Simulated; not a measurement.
For HgTe (P3₂21, No. 154, 6 atoms in the cell; start mp-1071269; a measured phase of this formula has another space group), PBE-D3(BJ) (PAW) gives:

- lattice parameter a: 4.521 Å
- c axis length: 10.254 Å

### Question
What does r²SCAN (plane waves, PAW) give for the same quantities?

### Answer

- lattice constant a: 4.668 Å (increases by 3.3 %)
- lattice parameter c: 10.391 Å (goes up by 1.3 %)

Changes are worked out from the printed values.

Unless a cell is named, each level is at its own relaxed cell (PBE-D3(BJ) 30.26, r²SCAN 32.68 Å³/atom).

Levels without +SOC leave out spin–orbit coupling, which shifts energies and cells of such heavy elements.

Caveats: the relaxation could not lower the start's symmetry, so the cell can be a saddle point above a distorted one (PBE-D3(BJ), r²SCAN). The program's density-functional and Hartree–Fock values are scalar-relativistic unless marked +SOC, with PAW data made under PBE.

A start named mp-… is a Materials Project structure, which need not be a measured phase.
